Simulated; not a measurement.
Consider this model of liquid or glassy (it is in mid-quench) Si₂₄O₄₇. The frame is taken from the quench, at a set temperature of 2320 K (mean kinetic temperature of the ramp that ends there 2324 K), run with the CHGNet potential and a short-range wall. O atoms were pushed apart under 1.9 Å during the dynamics, to hinder bonds among them. The volume is set by the preparation, not predicted. It is a model cell: composition and starting density were chosen by hand, and all elements were melted together. Formal charges leave 2 electrons over. The stretch lasted under a few ps.

```yaml
crystal:
  lattice:
    - [10.27004, 0.00000, 0.00000]
    - [0.00000, 10.27004, 0.00000]
    - [0.00000, 0.00000, 10.27004]
  atoms:
    - { symbol: Si, position: [0.41389, 0.08948, 0.28564] }
    - { symbol: Si, position: [0.59982, 0.63745, 0.09052] }
    - { symbol: Si, position: [0.31949, 0.88735, 0.46298] }
    - { symbol: Si, position: [0.50990, 0.39772, 0.95182] }
    - { symbol: Si, position: [0.73632, 0.51838, 0.32578] }
    - { symbol: Si, position: [0.25211, 0.60265, 0.51446] }
    - { symbol: Si, position: [0.94785, 0.23406, 0.65588] }
    - { symbol: Si, position: [0.95371, 0.38873, 0.22933] }
    - { symbol: Si, position: [0.62286, 0.25915, 0.34816] }
    - { symbol: Si, position: [0.77731, 0.46763, 0.81348] }
    - { symbol: Si, position: [0.85869, 0.14268, 0.20271] }
    - { symbol: Si, position: [0.69832, 0.84599, 0.89697] }
    - { symbol: Si, position: [0.90952, 0.91609, 0.02017] }
    - { symbol: Si, position: [0.74066, 0.15515, 0.53643] }
    - { symbol: Si, position: [0.74865, 0.68442, 0.56040] }
    - { symbol: Si, position: [0.52131, 0.89419, 0.10923] }
    - { symbol: Si, position: [0.06976, 0.46874, 0.99310] }
    - { symbol: Si, position: [0.56931, 0.91134, 0.61268] }
    - { symbol: Si, position: [0.03950, 0.79584, 0.54297] }
    - { symbol: Si, position: [0.30021, 0.52098, 0.80812] }
    - { symbol: Si, position: [0.11952, 0.40896, 0.45313] }
    - { symbol: Si, position: [0.99086, 0.90858, 0.25541] }
    - { symbol: Si, position: [0.34660, 0.13146, 0.00485] }
    - { symbol: Si, position: [0.15386, 0.24430, 0.84977] }
    - { symbol: O, position: [0.82686, 0.08534, 0.03794] }
    - { symbol: O, position: [0.88641, 0.78173, 0.50848] }
    - { symbol: O, position: [0.67841, 0.69171, 0.95504] }
    - { symbol: O, position: [0.84445, 0.86759, 0.19351] }
    - { symbol: O, position: [0.09509, 0.34175, 0.31668] }
    - { symbol: O, position: [0.06185, 0.92575, 0.10488] }
    - { symbol: O, position: [0.46782, 0.24452, 0.94990] }
    - { symbol: O, position: [0.68803, 0.55607, 0.47981] }
    - { symbol: O, position: [0.62797, 0.37195, 0.84249] }
    - { symbol: O, position: [0.74092, 0.62359, 0.72564] }
    - { symbol: O, position: [0.09088, 0.62094, 0.48118] }
    - { symbol: O, position: [0.22624, 0.11565, 0.90765] }
    - { symbol: O, position: [0.32592, 0.17644, 0.15542] }
    - { symbol: O, position: [0.88752, 0.11424, 0.60909] }
    - { symbol: O, position: [0.85717, 0.84483, 0.88292] }
    - { symbol: O, position: [0.66408, 0.04326, 0.61613] }
    - { symbol: O, position: [0.34104, 0.73127, 0.44225] }
    - { symbol: O, position: [0.07337, 0.86137, 0.37763] }
    - { symbol: O, position: [0.40549, 0.95209, 0.57491] }
    - { symbol: O, position: [0.71131, 0.63041, 0.19540] }
    - { symbol: O, position: [0.18411, 0.85542, 0.57357] }
    - { symbol: O, position: [0.23426, 0.36563, 0.77281] }
    - { symbol: O, position: [0.91903, 0.49312, 0.91860] }
    - { symbol: O, position: [0.65427, 0.28646, 0.50027] }
    - { symbol: O, position: [0.96188, 0.07042, 0.29654] }
    - { symbol: O, position: [0.46390, 0.23527, 0.36195] }
    - { symbol: O, position: [0.13265, 0.32469, 0.00230] }
    - { symbol: O, position: [0.46981, 0.74262, 0.13969] }
    - { symbol: O, position: [0.70971, 0.14045, 0.29466] }
    - { symbol: O, position: [0.85530, 0.28793, 0.15527] }
    - { symbol: O, position: [0.58861, 0.76219, 0.52287] }
    - { symbol: O, position: [0.83974, 0.34863, 0.69309] }
    - { symbol: O, position: [0.04288, 0.16924, 0.76791] }
    - { symbol: O, position: [0.64627, 0.94252, 0.02802] }
    - { symbol: O, position: [0.57671, 0.46389, 0.08474] }
    - { symbol: O, position: [0.99391, 0.50439, 0.13278] }
    - { symbol: O, position: [0.29171, 0.02486, 0.35963] }
    - { symbol: O, position: [0.41900, 0.53059, 0.90357] }
    - { symbol: O, position: [0.88996, 0.48238, 0.33489] }
    - { symbol: O, position: [0.60680, 0.88663, 0.77354] }
    - { symbol: O, position: [0.62895, 0.39641, 0.27103] }
    - { symbol: O, position: [0.41052, 0.96720, 0.00755] }
    - { symbol: O, position: [0.26891, 0.45132, 0.48708] }
    - { symbol: O, position: [0.29571, 0.60809, 0.67846] }
    - { symbol: O, position: [0.15609, 0.57720, 0.90578] }
    - { symbol: O, position: [0.53814, 0.98995, 0.25034] }
    - { symbol: O, position: [0.05253, 0.28313, 0.54137] }
```

The numbers are results of PBE, scalar-relativistic without spin-orbit coupling (plane waves to 420 eV, PAW), not measurements. Sampling: the zone centre alone; Fermi-Dirac width 0.1 eV; no spin polarisation.

Problem. What static pressure (without the ions' kinetic part) does the frame have on this sampling and cutoff?

Solution. -5.10 GPa

Problem. Give the forces on the atoms.

Solution. 
```json
[
 {"atom": "Si1", "Fx": "-0.95", "Fy": "4.09", "Fz": "-1.57"},
 {"atom": "Si2", "Fx": "-1.10", "Fy": "-1.72", "Fz": "-1.24"},
 {"atom": "Si3", "Fx": "-4.42", "Fy": "0.56", "Fz": "1.28"},
 {"atom": "Si4", "Fx": "2.11", "Fy": "0.34", "Fz": "-0.02"},
 {"atom": "Si5", "Fx": "-3.80", "Fy": "0.66", "Fz": "-1.28"},
 {"atom": "Si6", "Fx": "1.34", "Fy": "5.05", "Fz": "2.21"},
 {"atom": "Si7", "Fx": "4.96", "Fy": "7.98", "Fz": "2.81"},
 {"atom": "Si8", "Fx": "3.48", "Fy": "0.56", "Fz": "-0.13"},
 {"atom": "Si9", "Fx": "-3.12", "Fy": "2.01", "Fz": "-0.93"},
 {"atom": "Si10", "Fx": "1.50", "Fy": "-0.61", "Fz": "-1.41"},
 {"atom": "Si11", "Fx": "-3.34", "Fy": "-4.67", "Fz": "-2.39"},
 {"atom": "Si12", "Fx": "-3.15", "Fy": "-0.92", "Fz": "0.97"},
 {"atom": "Si13", "Fx": "-0.38", "Fy": "3.16", "Fz": "4.93"},
 {"atom": "Si14", "Fx": "0.72", "Fy": "-1.16", "Fz": "1.10"},
 {"atom": "Si15", "Fx": "-2.21", "Fy": "-0.24", "Fz": "1.40"},
 {"atom": "Si16", "Fx": "-2.84", "Fy": "3.05", "Fz": "-0.02"},
 {"atom": "Si17", "Fx": "-2.67", "Fy": "3.13", "Fz": "-1.94"},
 {"atom": "Si18", "Fx": "-1.37", "Fy": "-1.40", "Fz": "0.63"},
 {"atom": "Si19", "Fx": "2.72", "Fy": "0.16", "Fz": "-3.23"},
 {"atom": "Si20", "Fx": "-6.61", "Fy": "-0.68", "Fz": "0.14"},
 {"atom": "Si21", "Fx": "-1.76", "Fy": "-2.36", "Fz": "2.00"},
 {"atom": "Si22", "Fx": "-0.81", "Fy": "1.53", "Fz": "-1.01"},
 {"atom": "Si23", "Fx": "4.01", "Fy": "-2.10", "Fz": "1.28"},
 {"atom": "Si24", "Fx": "1.13", "Fy": "1.59", "Fz": "1.42"},
 {"atom": "O25", "Fx": "3.55", "Fy": "-2.19", "Fz": "2.00"},
 {"atom": "O26", "Fx": "-4.64", "Fy": "-1.85", "Fz": "1.39"},
 {"atom": "O27", "Fx": "-1.79", "Fy": "0.36", "Fz": "1.05"},
 {"atom": "O28", "Fx": "1.72", "Fy": "-0.19", "Fz": "-1.68"},
 {"atom": "O29", "Fx": "-1.98", "Fy": "0.51", "Fz": "-3.30"},
 {"atom": "O30", "Fx": "-1.68", "Fy": "-0.76", "Fz": "-1.53"},
 {"atom": "O31", "Fx": "-2.70", "Fy": "-0.79", "Fz": "0.84"},
 {"atom": "O32", "Fx": "2.21", "Fy": "0.13", "Fz": "-2.40"},
 {"atom": "O33", "Fx": "3.13", "Fy": "2.98", "Fz": "-0.29"},
 {"atom": "O34", "Fx": "1.32", "Fy": "-1.33", "Fz": "-1.45"},
 {"atom": "O35", "Fx": "1.28", "Fy": "-1.03", "Fz": "1.09"},
 {"atom": "O36", "Fx": "0.50", "Fy": "0.45", "Fz": "-0.58"},
 {"atom": "O37", "Fx": "1.36", "Fy": "-1.93", "Fz": "1.20"},
 {"atom": "O38", "Fx": "-5.60", "Fy": "-6.06", "Fz": "-4.26"},
 {"atom": "O39", "Fx": "1.28", "Fy": "1.54", "Fz": "1.32"},
 {"atom": "O40", "Fx": "-1.49", "Fy": "-0.65", "Fz": "-1.60"},
 {"atom": "O41", "Fx": "-0.50", "Fy": "-2.45", "Fz": "-0.50"},
 {"atom": "O42", "Fx": "-0.79", "Fy": "-1.08", "Fz": "-0.12"},
 {"atom": "O43", "Fx": "4.84", "Fy": "-0.02", "Fz": "1.44"},
 {"atom": "O44", "Fx": "1.69", "Fy": "-1.39", "Fz": "4.45"},
 {"atom": "O45", "Fx": "0.46", "Fy": "0.62", "Fz": "0.60"},
 {"atom": "O46", "Fx": "0.65", "Fy": "0.03", "Fz": "0.42"},
 {"atom": "O47", "Fx": "-3.01", "Fy": "-1.29", "Fz": "-3.00"},
 {"atom": "O48", "Fx": "1.77", "Fy": "-1.03", "Fz": "1.97"},
 {"atom": "O49", "Fx": "-0.10", "Fy": "0.32", "Fz": "-0.53"},
 {"atom": "O50", "Fx": "0.15", "Fy": "-3.73", "Fz": "-1.60"},
 {"atom": "O51", "Fx": "-0.63", "Fy": "-1.02", "Fz": "-1.82"},
 {"atom": "O52", "Fx": "3.03", "Fy": "-0.67", "Fz": "-1.25"},
 {"atom": "O53", "Fx": "2.44", "Fy": "-0.11", "Fz": "-0.43"},
 {"atom": "O54", "Fx": "1.90", "Fy": "2.89", "Fz": "0.91"},
 {"atom": "O55", "Fx": "3.13", "Fy": "3.37", "Fz": "2.92"},
 {"atom": "O56", "Fx": "0.09", "Fy": "0.85", "Fz": "1.40"},
 {"atom": "O57", "Fx": "-0.14", "Fy": "1.62", "Fz": "0.82"},
 {"atom": "O58", "Fx": "1.64", "Fy": "-2.93", "Fz": "-2.29"},
 {"atom": "O59", "Fx": "-1.89", "Fy": "2.96", "Fz": "-3.36"},
 {"atom": "O60", "Fx": "2.62", "Fy": "-0.04", "Fz": "-1.01"},
 {"atom": "O61", "Fx": "0.52", "Fy": "-3.29", "Fz": "1.54"},
 {"atom": "O62", "Fx": "1.48", "Fy": "-1.73", "Fz": "0.48"},
 {"atom": "O63", "Fx": "-2.03", "Fy": "0.19", "Fz": "1.89"},
 {"atom": "O64", "Fx": "-0.09", "Fy": "-0.90", "Fz": "-0.57"},
 {"atom": "O65", "Fx": "3.29", "Fy": "1.23", "Fz": "3.10"},
 {"atom": "O66", "Fx": "-0.80", "Fy": "1.98", "Fz": "1.32"},
 {"atom": "O67", "Fx": "0.52", "Fy": "-1.55", "Fz": "-1.11"},
 {"atom": "O68", "Fx": "0.04", "Fy": "0.08", "Fz": "-1.62"},
 {"atom": "O69", "Fx": "1.86", "Fy": "-1.79", "Fz": "0.14"},
 {"atom": "O70", "Fx": "-2.51", "Fy": "-0.99", "Fz": "-1.07"},
 {"atom": "O71", "Fx": "0.47", "Fy": "2.66", "Fz": "0.11"}
]
```
(forces in eV/Å)
